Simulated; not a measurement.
tetragonal KNbO3 (1 0 1) on silicon (0 0 1) (film strained to the substrate, started from cuts of the bulks and a machine-learned relaxation; metallic at this level, with no gap by band count)

A periodic stack without vacuum, tetragonal KNbO3 (1 0 1) on silicon (0 0 1) (film strained to the substrate, started from cuts of the bulks and a machine-learned relaxation; metallic at this level, with no gap by band count): substrate slab Si36, film K8Nb8O24, surface cells [[-3, 0], [-1, -1]] and [[0, 2], [-1, 0]], film strained by -3.1 and -0.1 %, outermost planes Si/Si and O/KNbO as cut, which need not be the usual terminations and can put a slab off its formula.

The start was prepared with a machine-learned potential, and the result is one local minimum, with the in-plane cell held and forces under 0.04 eV/Å; the film can end far from its bulk form.

Calculation: PBE (plane waves to 420 eV, PAW). No spin–orbit coupling; PBE gaps are too small against experiment. Its k-point mesh 2×6×1, Fermi–Dirac width 0.05 eV.

```
Quantity                                                                                                           Value
--------------------------------------------------------------------------------  --------------------------------------
interface area                                                                                                   44.9 Å²
period                                                                                                           29.19 Å
gaps between the outermost planes at the two interfaces                                                  0.97 and 2.25 Å
K–Si contacts across the interfaces within 1.22 times the sum of covalent radii                          10, mean 3.51 Å
O–Si contacts across the interfaces within 1.22 times the sum of covalent radii                           4, mean 1.70 Å
Nb–Si contacts across the interfaces within 1.22 times the sum of covalent radii                          3, mean 3.03 Å
two interfaces                                                                    unlike, so that offsets are their mean
spin-polarised check at this geometry                                                            falls back to no moment
slope of the mean potential energy in the substrate                                                       -3.8 MV/cm × e
```

```xyz
76
Lattice="11.6034 -0.0005 -0.0951 -0.0003 3.8672 -0.0834 -1.5296 -1.2793 29.2374" Properties=species:S:1:pos:R:3 pbc="T T T"
Si     7.6771    -0.6523     2.6453
Si     3.8619    -0.6589     2.4084
Si    -0.1466    -0.6586     2.4572
Si     5.8863    -0.6893     1.1624
Si     1.8410    -0.6889     1.1700
Si     9.4298    -0.6903     1.1200
Si     9.6669     1.3384     5.2054
Si     5.7132     1.3384     5.2139
Si     1.8843     1.3363     5.1672
Si     7.6855     1.3104     3.9431
Si     3.8165     1.3055     3.7771
Si    -0.0737     1.3057     3.8204
Si     7.7025    -0.5361     7.9340
Si     3.8237    -0.5360     7.9744
Si     0.0043    -0.5354     8.0378
Si     5.7382    -0.5658     6.6081
Si     1.8947    -0.5670     6.5941
Si     9.6653    -0.5657     6.6041
Si     9.6396     1.4567    10.6114
Si     5.7938     1.4571    10.6499
Si     1.9655     1.4575    10.7026
Si     7.7057     1.4271     9.2560
Si     3.8527     1.4273     9.2942
Si     0.0051     1.4281     9.3692
Si     7.7124    -0.4162    13.4675
Si     3.9358    -0.4160    13.5118
Si     0.0163    -0.4186    13.3563
Si     5.8075    -0.4469    12.0585
Si     2.0103    -0.4465    12.1036
Si     9.6150    -0.4472    12.0203
Si     9.6969     1.5775    15.8230
Si     5.8411     1.5935    16.5038
Si     1.9775     1.5779    15.8966
Si     7.6012     1.5481    14.8375
Si     4.0569     1.5483    14.8766
Si     0.0278     1.5446    14.6693
K      5.8656    -0.2802    19.2631
K      0.0590    -0.2941    18.5902
Nb     3.1766     1.6505    19.0779
Nb     8.5524     1.6497    19.0197
O      9.9151     1.6163    17.4441
O      4.6160     1.6224    17.7690
O      8.7726    -0.2807    19.1803
O      2.9637    -0.2802    19.2336
O      7.0944     1.6218    17.7403
O      1.7885     1.6166    17.5216
K      2.9835    -0.2201    21.9934
K      8.7985    -0.2207    21.9357
Nb     0.0814     1.7083    21.7162
Nb     5.9009     1.7153    22.0164
O      7.3168     1.6838    20.5611
O      1.4962     1.6815    20.4824
O      5.8952    -0.2175    22.0925
O      0.1025    -0.2170    22.1159
O      4.4445     1.6842    20.5926
O     10.2701     1.6807    20.3999
K      0.1181    -0.1582    24.7853
K      5.9330    -0.1553    24.9314
Nb     8.8437     1.7746    24.7067
Nb     3.0169     1.7752    24.7705
O      4.4574     1.7477    23.5110
O     10.1932     1.7455    23.3984
O      3.0903    -0.1520    25.1030
O      8.7650    -0.1531    25.0096
O      1.6392     1.7466    23.5087
O      7.3699     1.7472    23.4642
K      8.8572    -0.0907    27.8211
K      3.0457    -0.0878    27.9959
Nb     5.9599     1.8394    27.6827
Nb     0.1515     1.8366    27.5463
O      1.6649     1.8131    26.4941
O      7.3706     1.8132    26.4612
O      0.1034    -0.0913    27.8615
O      5.9916    -0.0864    28.0648
O     -1.3655     1.8122    26.4574
O      4.5172     1.8138    26.5262
```
